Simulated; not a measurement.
Starting structure for a constructed model of the (111)A surface of zinc-blende ZnSe, Zn-terminated, 2x2 Al adatom at T4 (bottom of the slab: 2 H on 4 bottom sites).

```
CELL_PARAMETERS angstrom
      8.10981     0.00000     0.00000
     -4.05491     7.02331     0.00000
      0.00000     0.00000    30.50000
ATOMIC_POSITIONS crystal
  Se 0.00000 0.00000 0.32176
  Se 0.50000 0.00000 0.32176
  Se 0.00000 0.50000 0.32176
  Se 0.50000 0.50000 0.32176
  Zn 0.33333 0.16667 0.34890
  Zn 0.83333 0.16667 0.34890
  Zn 0.33333 0.66667 0.34890
  Zn 0.83333 0.66667 0.34890
  Se 0.33333 0.16667 0.43031
  Se 0.83333 0.16667 0.43031
  Se 0.33333 0.66667 0.43031
  Se 0.83333 0.66667 0.43031
  Zn 0.16667 0.33333 0.45745
  Zn 0.66667 0.33333 0.45745
  Zn 0.16667 0.83333 0.45745
  Zn 0.66667 0.83333 0.45745
  Se 0.16667 0.33333 0.53887
  Se 0.66667 0.33333 0.53887
  Se 0.16667 0.83333 0.53887
  Se 0.66667 0.83333 0.53887
  Zn 0.00000 0.00000 0.56600
  Zn 0.50000 0.00000 0.56600
  Zn 0.00000 0.50000 0.56600
  Zn 0.50000 0.50000 0.56600
  Se 0.00000 0.00000 0.64742
  Se 0.50000 0.00000 0.64742
  Se 0.00000 0.50000 0.64742
  Se 0.50000 0.50000 0.64742
  Zn 0.33333 0.16667 0.67456
  Zn 0.83333 0.16667 0.67456
  Zn 0.33333 0.66667 0.67456
  Zn 0.83333 0.66667 0.67456
  H  0.00000 0.00000 0.27029
  H  0.50000 0.50000 0.27029
  Al 0.50000 0.00000 0.72971
```

Calculation: PBE (plane waves to 420 eV, PAW).

Slab: 35 atoms, 14.0 Å thick at the start with caps and adatoms; k 3x3x1, smearing 0.025 eV, dipole-corrected; 8 atoms held, the rest relaxed; start symmetry kept, larger cells not searched; spin-polarised, no spin-orbit, no U. Held atoms (counted from 1): 9, 10, 11, 12, 13, 14, 15, 16.

**Question.** Which atoms move most when this structure relaxes, how far, and what energy is gained?

**Answer.** the energy falls by 1.98 eV. The run ends with a moment of 1.0 μB a cell. In PBE it is, or lies within 0.01 eV a 1x1 cell of, the lowest of the 2 structures of its composition computed so far; subsurface sites and larger cells were not tried. Moves over a fifth of the largest (Å, atoms counted from 1):

| atom | Δx | Δy | Δz |
|---|---|---|---|
| Zn32 | 0.00 | 0.00 | -0.50 |
| Zn30 | -0.13 | 0.03 | 0.37 |
| Zn31 | -0.10 | 0.10 | 0.37 |
| Se26 | 0.10 | -0.06 | -0.35 |
| H33 | 0.05 | -0.03 | 0.33 |
| H34 | 0.05 | -0.03 | 0.33 |
| Zn22 | 0.00 | 0.00 | -0.28 |
| Zn29 | 0.21 | -0.12 | -0.14 |
| Zn6 | -0.22 | 0.13 | -0.01 |
| Zn7 | -0.22 | 0.13 | -0.01 |
| Se1 | -0.02 | 0.01 | 0.24 |
| Se4 | -0.02 | 0.01 | 0.24 |
| Se2 | 0.02 | -0.01 | -0.22 |
| Se3 | 0.02 | -0.01 | -0.22 |
| Zn8 | 0.19 | -0.11 | 0.02 |
| Zn5 | 0.18 | -0.10 | 0.00 |
| Al35 | 0.13 | -0.07 | -0.12 |
| Se25 | 0.00 | 0.07 | 0.14 |
| Se28 | -0.06 | -0.03 | 0.14 |
| Se27 | 0.06 | -0.03 | 0.11 |
| Zn21 | 0.00 | 0.03 | 0.10 |
| Zn24 | -0.03 | -0.01 | 0.10 |

Path of the relaxation:

| step | E − E_final (eV) |
|---|---|
| 1 | 1.980 |
| 2 | 0.705 |
| 3 | 0.231 |
| 4 | 0.078 |
| 5 | 0.025 |
| 6 | 0.003 |
| 7 | 0.001 |
| 9 | 0.000 |
